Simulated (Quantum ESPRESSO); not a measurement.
```yaml
crystal:
  lattice:
    - [3.20595, 0.00000, 0.00000]
    - [-1.60298, 2.77643, 0.00000]
    - [0.00000, 0.00000, 14.61288]
  atoms:
    - { symbol: Hf, position: [0.66667, 0.33333, 0.23952] }
    - { symbol: Hf, position: [0.33333, 0.66667, 0.41317] }
    - { symbol: Hf, position: [0.66667, 0.33333, 0.58682] }
    - { symbol: Hf, position: [0.33333, 0.66667, 0.76048] }
```

Method: PBE, SSSP 1.1.2 efficiency (PBE) pseudopotentials (plane waves; Quantum ESPRESSO 7.5).

The set-up and first iterations of a Quantum ESPRESSO log for a (001) slab of Hf (cut from a parent of space group no. 194; 4 atoms in the cell):

```
     G-vector sticks info
     --------------------
     sticks:   dense  smooth     PW     G-vecs:    dense   smooth      PW
     Sum         595     595    187                55007    55007    8913

     bravais-lattice index     =            4
     lattice parameter (alat)  =       6.0584  a.u.
     unit-cell volume          =     877.7617 (a.u.)^3
     number of atoms/cell      =            4
     number of atomic types    =            1
     number of electrons       =        48.00
     number of Kohn-Sham states=           29
     kinetic-energy cutoff     =      60.0000  Ry
     charge density cutoff     =     240.0000  Ry
     scf convergence threshold =      1.0E-11
     mixing beta               =       0.3000
     number of iterations used =            8  plain     mixing
     Exchange-correlation= PBE
                           (   1   4   3   4   0   0   0)

     crystal axes: (cart. coord. in units of alat)
   [... lines left out ...]

     atomic species   valence    mass     pseudopotential
     Hf               12.00   178.49000     Hf( 1.00)

     12 Sym. Ops., with inversion, found

   Cartesian axes

     site n.     atom                  positions (alat units)
         1        Hf     tau(   1) = (   0.5000000   0.2886751   1.0917216  )
         2        Hf     tau(   2) = (  -0.0000000   0.5773503   1.8832453  )
         3        Hf     tau(   3) = (   0.5000000   0.2886751   2.6747737  )
         4        Hf     tau(   4) = (  -0.0000000   0.5773503   3.4663294  )

     number of k points=     7  Fermi-Dirac smearing, width (Ry)=  0.0073
                       cart. coord. in units 2pi/alat
        k(    1) = (   0.0000000   0.0000000   0.0000000), wk =   0.0555556
        k(    2) = (   0.0000000   0.1924501   0.0000000), wk =   0.3333333
        k(    3) = (   0.0000000   0.3849002   0.0000000), wk =   0.3333333
        k(    4) = (   0.0000000  -0.5773503   0.0000000), wk =   0.1666667
        k(    5) = (   0.1666667   0.2886751   0.0000000), wk =   0.3333333
        k(    6) = (   0.1666667   0.4811252   0.0000000), wk =   0.6666667
        k(    7) = (   0.3333333   0.5773503   0.0000000), wk =   0.1111111

     Dense  grid:    55007 G-vectors     FFT dimensions: (  30,  30, 144)

     Initial potential from superposition of free atoms

     starting charge      47.9926, renormalised to      48.0000
     Self-consistent Calculation

     iteration #  1     ecut=    60.00 Ry     beta= 0.30

     total energy              =    -449.93065622 Ry
     estimated scf accuracy    <       2.82902524 Ry

     iteration #  2     ecut=    60.00 Ry     beta= 0.30

     total energy              =    -449.37770673 Ry
     estimated scf accuracy    <      59.34872244 Ry

     iteration #  3     ecut=    60.00 Ry     beta= 0.30

     total energy              =    -451.24577309 Ry
     estimated scf accuracy    <       1.94159569 Ry
```

**Question.** How does the run end?

**Answer.** The run converged in 30 iterations. Its thresholds were met; that alone does not show that basis and mesh suffice. It ends on: free energy E − TS -6138.5531 eV; Fermi level (on the code's own zero) 8.89 eV; pressure averaged over the cell with its vacuum -2.88 GPa; largest force (vector length) 0.741 eV/Å. The log goes on:

```
   [... 25 blocks of this kind left out ...]

     iteration # 29     ecut=    60.00 Ry     beta= 0.30

     total energy              =    -451.17533104 Ry
     estimated scf accuracy    <          1.2E-11 Ry

     iteration # 30     ecut=    60.00 Ry     beta= 0.30
     End of self-consistent calculation

     the Fermi energy is     8.8882 ev

!    total energy              =    -451.17533104 Ry
     estimated scf accuracy    <          1.1E-12 Ry
     smearing contrib. (-TS)   =      -0.01628904 Ry
     internal energy E=F+TS    =    -451.15904200 Ry

     convergence has been achieved in  30 iterations

     Forces acting on atoms (cartesian axes, Ry/au):

     atom    1 type  1   force =    -0.00000000   -0.00000000    0.01957149
     atom    2 type  1   force =     0.00000000    0.00000000   -0.02880739
     atom    3 type  1   force =     0.00000000   -0.00000000    0.02880739
     atom    4 type  1   force =     0.00000000    0.00000000   -0.01957149

     Total force =     0.049253     Total SCF correction =     0.000008

          total   stress  (Ry/bohr**3)                   (kbar)     P=      -28.81
  -0.00019907   0.00000000   0.00000000          -29.28        0.00        0.00
   0.00000000  -0.00019907   0.00000000            0.00      -29.28        0.00
   0.00000000   0.00000000  -0.00018938            0.00        0.00      -27.86

   JOB DONE.
```

For comparison: a first run was changed to give this one (vacuum of 7 angstrom (first run: 14 Å)), and from it to this one the free energy falls by 3.5 meV/atom and the largest force goes from 0.789 to 0.741 eV/Å.

The starting cell has typed, rounded lattice constants, without a prior relaxation at this level. The slab is cut from that crystal, and its faces are unrelaxed. Its lattice was rescaled by up to half a per cent.

The run was DFT, PBE, plane waves, SSSP 1.1.2 efficiency (PBE) pseudopotentials. Main settings of its input:

ecutwfc: 60 Ry
occupations: smearing
smearing: fermi-dirac
degauss: 0.0073499 Ry
potentials: {Hf: Hf-sp.oncvpsp.upf}
K_POINTS: automatic 6 6 1 0 0 0
conv_thr: 1e-11 Ry
mixing_beta: 0.3
